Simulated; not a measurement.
The reference is ZnSe in the zinc blende structure (space group F-43m, No. 216; a = 5.733 Å).

(Cell as relaxed with PBE.)

Levels (PAW, earlier PAW set): PBE (420 eV, no SOC); r2SCAN (500 eV, scalar-relativistic without spin-orbit coupling).

Each level relaxes its own structure.

| base | PBE | r2SCAN |
|---|---|---|
| volume per atom | 23.55 Å³ | 22.74 Å³ |
| lattice parameter a | 5.733 Å | 5.666 Å |
| band gap | 1.15 eV | 1.86 eV |

Now apply this change: hydrostatic tension (pressure −1 GPa).

```json
[
 {"quantity": "mean gap deformation potential ΔEg/Δln V", "PBE": "-3.9 eV", "r2SCAN": "-4.3 eV"},
 {"quantity": "valley order (the lowest conduction-band minima on the path, energy above the VBM, named in the base's zone)", "PBE": "Γ 1.08 eV; L along ⟨111⟩ 2.45 eV", "r2SCAN": "Γ 1.80 eV; L along ⟨111⟩ 3.02 eV; X along ⟨100⟩ 3.37 eV"},
 {"quantity": "lattice parameter a", "PBE": "5.768 Å", "r2SCAN": "5.696 Å"}
]
```

PBE's mean gap deformation potential ΔEg/Δln V lies 0.4 eV above r2SCAN's; both put the Γ valley lowest and L next (an X minimum is listed for r2SCAN only); PBE's lattice parameter a lies 0.072 Å above r2SCAN's (1.3 %). Neither level is exact; r2SCAN is the comparison here, not a measurement.

Load acts through the strain it causes; cell and atoms are relaxed under it. Whether these cells are dynamically stable was not tested.
